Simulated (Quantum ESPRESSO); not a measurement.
Output of a Quantum ESPRESSO run (abridged):

```
     Message from routine setup:
     using ibrav=0 with symmetry is DISCOURAGED, use correct ibrav instead
     G-vector sticks info
     --------------------
     sticks:   dense  smooth     PW     G-vecs:    dense   smooth      PW
     Sum        3325    2657    751                90581    64779    9727

     bravais-lattice index     =            0
     lattice parameter (alat)  =      14.5647  a.u.
     unit-cell volume          =    1897.0825 (a.u.)^3
     number of atoms/cell      =           27
     number of atomic types    =            3
     number of electrons       =       182.00
     number of Kohn-Sham states=          109
     kinetic-energy cutoff     =      40.0000  Ry
     charge density cutoff     =     200.0000  Ry
     scf convergence threshold =      1.0E-08
     mixing beta               =       0.7000
     number of iterations used =            8  plain     mixing
     Exchange-correlation= SLA  PZ   NOGX NOGC
                           (   1   1   0   0   0   0   0)

     crystal axes: (cart. coord. in units of alat)
               a(1) = (   0.643721  -0.765260   0.000000 )
               a(2) = (   0.643721   0.765260   0.000000 )
               a(3) = (  -0.394319   0.000000   0.623222 )

     reciprocal axes: (cart. coord. in units 2 pi/alat)
               b(1) = (  0.776734 -0.653373  0.491448 )
               b(2) = (  0.776734  0.653373  0.491448 )
               b(3) = ( -0.000000  0.000000  1.604566 )

     ./mg_lda_v1.4.uspp.F.UPF
     Pseudo is Ultrasoft, Zval = 10.0
     Using radial grid of  821 points,  7 beta functions with:
     Q(r) pseudized with  8 coefficients,  rinner =    1.200   1.200   1.200
                                                       1.200   1.200

     ./si_lda_v1.uspp.F.UPF
     Pseudo is Ultrasoft + core correction, Zval =  4.0
     Using radial grid of  899 points,  6 beta functions with:
   [... lines left out ...]
                       cart. coord. in units 2pi/alat
        k(    1) = (   0.2589113   0.0000000   0.3643868), wk =   0.1111111
        k(    2) = (   0.2589113   0.0000000   0.7655282), wk =   0.1111111
        k(    3) = (   0.2589113   0.0000000  -0.4378960), wk =   0.1111111
        k(    4) = (   0.2589113   0.0000000  -0.0367546), wk =   0.1111111
        k(    5) = (  -0.2589113  -0.4355817   0.0367546), wk =   0.2222222
        k(    6) = (  -0.2589113  -0.4355817   0.4378960), wk =   0.2222222
        k(    7) = (  -0.2589113  -0.4355817  -0.7655282), wk =   0.2222222
        k(    8) = (  -0.2589113  -0.4355817  -0.3643868), wk =   0.2222222
        k(    9) = (  -0.0000000  -0.2177909   0.2005707), wk =   0.2222222
        k(   10) = (  -0.0000000  -0.2177909   0.6017121), wk =   0.2222222
        k(   11) = (  -0.7767338   0.0000000  -0.2908776), wk =   0.1111111
        k(   12) = (  -0.7767338   0.0000000   0.1102638), wk =   0.1111111

     Dense  grid:    90581 G-vectors     FFT dimensions: (  72,  72,  50)

     Smooth grid:    64779 G-vectors     FFT dimensions: (  60,  60,  45)

     Initial potential from superposition of free atoms

     starting charge     179.8962, renormalised to     182.0000
     Self-consistent Calculation

     iteration #  1     ecut=    40.00 Ry     beta= 0.70
     Davidson diagonalization with overlap

---- Real-time Memory Report at c_bands before calling an iterative solver
           377 MiB given to the printing process from OS
           300 MiB allocation reported by mallinfo(arena+hblkhd)
------------------
     ethr =  1.00E-02,  avg # of iterations =  5.5

     total energy              =   -1430.73431724 Ry
     estimated scf accuracy    <       5.53271069 Ry

     iteration #  2     ecut=    40.00 Ry     beta= 0.70
     Davidson diagonalization with overlap

---- Real-time Memory Report at c_bands before calling an iterative solver
           618 MiB given to the printing process from OS
           344 MiB allocation reported by mallinfo(arena+hblkhd)
------------------
     ethr =  3.04E-03,  avg # of iterations =  5.2

     total energy              =   -1429.38997946 Ry
     estimated scf accuracy    <      19.86303316 Ry

     iteration #  3     ecut=    40.00 Ry     beta= 0.70
   [... lines left out ...]
------------------
     ethr =  3.04E-03,  avg # of iterations =  3.0

     total energy              =   -1433.18772573 Ry
     estimated scf accuracy    <       2.64349106 Ry

   [... 12 blocks of this kind left out ...]

     iteration # 16     ecut=    40.00 Ry     beta= 0.70
     Davidson diagonalization with overlap

---- Real-time Memory Report at c_bands before calling an iterative solver
           651 MiB given to the printing process from OS
           360 MiB allocation reported by mallinfo(arena+hblkhd)
------------------
     ethr =  6.49E-10,  avg # of iterations =  2.1

     total energy              =   -1433.51081314 Ry
     estimated scf accuracy    <       0.00000049 Ry

     iteration # 17     ecut=    40.00 Ry     beta= 0.70
     Davidson diagonalization with overlap

---- Real-time Memory Report at c_bands before calling an iterative solver
           651 MiB given to the printing process from OS
           360 MiB allocation reported by mallinfo(arena+hblkhd)
------------------
     ethr =  2.67E-10,  avg # of iterations =  1.1
     End of self-consistent calculation

          k = 0.2589 0.0000 0.3644 (  8078 PWs)   bands (ev):

   -66.3265 -66.3265 -66.1876 -66.1875 -66.1058 -66.0785 -66.0522 -33.8310
   -33.8293 -33.7586 -33.7561 -33.7463 -33.7460 -33.6594 -33.6546 -33.6358
   -33.6342 -33.6167 -33.6159 -33.5841 -33.5782 -33.5393 -33.5356 -33.5348
   -33.5181 -33.5010 -33.4972 -33.4753 -13.3999 -12.9425 -12.3409 -11.9530
   -11.7869 -11.5355 -11.3229 -11.2780 -11.1518 -11.1009 -11.0057 -10.9145
   -10.8052 -10.7505 -10.0086  -9.6104  -1.8971  -1.6098  -1.0273  -0.6392
     0.1340   0.3971   0.4815   0.6210   0.7585   1.0527   1.0964   1.2525
     1.3749   1.5179   1.7205   1.8433   1.9880   2.2436   2.4693   2.5495
     2.6617   2.7388   2.8674   2.8995   3.0053   3.2688   3.3867   3.6166
     3.7365   3.8632   4.0432   4.1051   4.1455   4.2607   4.3108   4.3820
     4.4320   4.4427   4.6048   4.6648   4.7597   4.8664   4.8863   4.9815
     5.0903   5.1432   5.3192   5.4064  11.1088  12.5071  12.6430  12.9100
    13.3854  13.4268  13.6162  13.8755  14.1847  14.4274  14.5984  14.8281
    14.8932  15.3377  15.6127  15.8466  16.0836

     occupation numbers
     1.0000   1.0000   1.0000   1.0000   1.0000   1.0000   1.0000   1.0000
     1.0000   1.0000   1.0000   1.0000   1.0000   1.0000   1.0000   1.0000
     1.0000   1.0000   1.0000   1.0000   1.0000   1.0000   1.0000   1.0000
     1.0000   1.0000   1.0000   1.0000   1.0000   1.0000   1.0000   1.0000
     1.0000   1.0000   1.0000   1.0000   1.0000   1.0000   1.0000   1.0000
     1.0000   1.0000   1.0000   1.0000   1.0000   1.0000   1.0000   1.0000
     1.0000   1.0000   1.0000   1.0000   1.0000   1.0000   1.0000   1.0000
     1.0000   1.0000   1.0000   1.0000   1.0000   1.0000   1.0000   1.0000
     1.0000   1.0000   1.0000   1.0000   1.0000   1.0000   1.0000   1.0000
     1.0000   1.0000   1.0000   1.0000   1.0000   1.0000   1.0000   1.0000
     1.0000   1.0000   1.0000   1.0000   1.0000   1.0000   1.0000   1.0004
     1.0250   1.0703   0.3478   0.0350   0.0000   0.0000   0.0000   0.0000
     0.0000   0.0000   0.0000   0.0000   0.0000   0.0000   0.0000   0.0000
   [... lines left out ...]
     the Fermi energy is     5.3112 ev
!    total energy              =   -1433.51081315 Ry
   [... lines left out ...]

     convergence has been achieved in  17 iterations

     Forces acting on atoms (cartesian axes, Ry/au):

     atom    1 type  1   force =     0.00410981    0.00086003    0.00081866
     atom    2 type  1   force =    -0.00410981    0.00086003   -0.00081866
     atom    3 type  1   force =     0.00603628    0.00080380    0.00396748
     atom    4 type  1   force =    -0.00603628    0.00080380   -0.00396748
     atom    5 type  1   force =     0.00000000    0.00866199    0.00000000
     atom    6 type  1   force =     0.00000000   -0.00747513    0.00000000
   [... 16 lines left out ...]
     atom   23 type  3   force =    -0.00872072   -0.00341233    0.00329993
     atom   24 type  3   force =     0.00637241    0.00263531    0.00008340
     atom   25 type  3   force =    -0.00637241    0.00263531   -0.00008340
     atom   26 type  3   force =    -0.00339626    0.00057401   -0.00709278
     atom   27 type  3   force =     0.00339626    0.00057401    0.00709278

     Total force =     0.049246     Total SCF correction =     0.000169

          total   stress  (Ry/bohr**3)                   (kbar)     P=      -95.01
  -0.00061158   0.00000000   0.00001774          -89.97        0.00        2.61
   0.00000000  -0.00065311   0.00000000            0.00      -96.08        0.00
   0.00001774   0.00000000  -0.00067286            2.61        0.00      -98.98

   JOB DONE.
```

Problem. What input produced this log?

Solution. Other spellings and defaults could give the same log, and not every line can be read from it. The input that was run (DFT, LDA (PZ), plane waves, GBRV 1.5 ultrasoft (LDA) pseudopotentials):

```fortran
&control
    calculation = 'scf'
    outdir = './out'
    pseudo_dir = './'
    verbosity = 'high'
    tprnfor = .true.
    tstress = .true.
/
&system
    ibrav = 0
    nat = 27
    ntyp = 3
    ecutwfc = 40
    ecutrho = 200
    occupations = 'smearing'
    smearing = 'marzari-vanderbilt'
    degauss = 0.0073499
/
&electrons
    conv_thr = 1e-8
/
ATOMIC_SPECIES
Mg    24.3050  mg_lda_v1.4.uspp.F.UPF
Si    28.0850  si_lda_v1.uspp.F.UPF
O     15.9990  o_lda_v1.2.uspp.F.UPF
CELL_PARAMETERS angstrom
   4.961365000    -5.898105000     0.000000000
   4.961365000     5.898105000     0.000000000
  -3.039146000     0.000000000     4.803369000
ATOMIC_POSITIONS crystal
Mg    0.519830000    0.012510000    0.002450000
Mg    0.987490000    0.480170000    0.997550000
Mg    0.718780000    0.723240000    0.962860000
Mg    0.276760000    0.281220000    0.037140000
Mg    0.139720000    0.860280000    0.500000000
Mg    0.877120000    0.122880000    0.500000000
Mg    0.125440000    0.874560000    0.000000000
Si    0.236780000    0.496900000    0.619300000
Si    0.503100000    0.763220000    0.380700000
Si    0.762300000    0.513980000    0.395260000
Si    0.486020000    0.237700000    0.604740000
O     0.739430000    0.280410000    0.279380000
O     0.719590000    0.260570000    0.720620000
O     0.256800000    0.732240000    0.750320000
O     0.267760000    0.743200000    0.249680000
O     0.976930000    0.958870000    0.233390000
O     0.041130000    0.023070000    0.766610000
O     0.462760000    0.464920000    0.716650000
O     0.535080000    0.537240000    0.283350000
O     0.603570000    0.855970000    0.718990000
O     0.144030000    0.396430000    0.281010000
O     0.381830000    0.126930000    0.748390000
O     0.873070000    0.618170000    0.251610000
O     0.124430000    0.379610000    0.748370000
O     0.620390000    0.875570000    0.251630000
O     0.872880000    0.623640000    0.738230000
O     0.376360000    0.127120000    0.261770000
K_POINTS automatic
3 3 4  1 1 1
```

The starting cell comes from a database of computed structures (which also holds hypothetical and non-ambient phases and stackings), without a prior relaxation at this level. With a pressure of about -10 GPa the cell is away from its equilibrium volume at this level. With seven Mg for four SiO4 groups the cell is two electrons short of closed shells, which leaves holes in the oxygen 2p bands and partly filled levels at the Fermi energy. The run had no spin polarisation, and LDA tends to spread such holes out, so it does not show that the compound is a metal.
